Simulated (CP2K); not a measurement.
## Several settings converged on SiC (F-43m, 2 atoms in the cell)

```
CELL_PARAMETERS angstrom
      3.09840     0.00000     0.00000
      1.54920     2.68329     0.00000
      1.54920     0.89443     2.52983
ATOMIC_POSITIONS crystal
  Si 0.00000 0.00000 0.00000
  C  0.25000 0.25000 0.25000
```

Base method: CP2K with LDA (Pade form), GPW, DZVP-MOLOPT-SR-GTH basis, GTH-PADE potentials (GTH_POTENTIALS).

Base settings: CUTOFF = 400 Ry; REL_CUTOFF = 60 Ry; SMEAR/METHOD = FERMI_DIRAC; ELECTRONIC_TEMPERATURE = 580.23 K; KPOINTS/SCHEME = MONKHORST-PACK 4 4 4; GAMMA_CENTERED = T; XC_FUNCTIONAL = PADE; Si/BASIS_SET = DZVP-MOLOPT-SR-GTH-q4; Si/POTENTIAL = GTH-PADE-q4; C/BASIS_SET = DZVP-MOLOPT-SR-GTH-q4.

**Zone-centre phonons against the cutoff**

In this ladder: EPS_SCF = 1e-08; SMEAR/METHOD = default; ELECTRONIC_TEMPERATURE = default; EXTRAPOLATION = USE_GUESS; DX = 0.01 bohr.

The mesh stays at the base's, so the ladder's end is converged at best in this setting alone.

Frequencies are those of the unrelaxed cell, without the LO-TO term of polar crystals.

Only quantities that move along the ladder and can be compared are tabulated.

```csv
CUTOFF,highest zone-centre frequency (cm⁻¹)
200 Ry,767.8
240 Ry,767.6
280 Ry,772.7
400 Ry,770.3
600 Ry,768.5
```

Coarsest CUTOFF that holds the highest zone-centre frequency within 2 cm⁻¹: not settled: the last two steps still differ by 1.8 cm⁻¹, over half the tolerance, so the ladder does not show it.

**The size of the supercell around a displaced atom**

On SiC (F-43m, 4 atoms in the cell), and larger cells.

Steps: 2 x 1 x 1 supercell, one C atom moved by 0.02 angstrom along z; 2 x 2 x 1 supercell, one C atom moved by 0.02 angstrom along z; then 2 x 2 x 2 and 3 x 2 x 2. The mesh is thinned in proportion up to 16 atoms. The 24-atom cell keeps the 2 x 2 x 2 mesh of the 16-atom one, so its sampling is denser along the longest axis, and the last step mixes cell size with mesh.

Only quantities that move along the ladder and can be compared are tabulated.

```tsv
atoms	largest change of a force by the displacement (eV/Å)
4	0.3997
8	0.4401
16	0.4271
24	0.4423
```

Smallest size that holds the largest change of a force by the displacement within 0.005 eV/Å: not settled: the last two steps still differ by 0.015 eV/Å, over half the tolerance, so the ladder does not show it.

On the base run: the starting cell has typed, rounded lattice constants, without a prior relaxation at this level. Its lattice was rescaled by up to half a per cent. Values carry the incompleteness of an atom-centred basis. In the base run, with a pressure of about -9 GPa the cell is away from its equilibrium volume at this level.
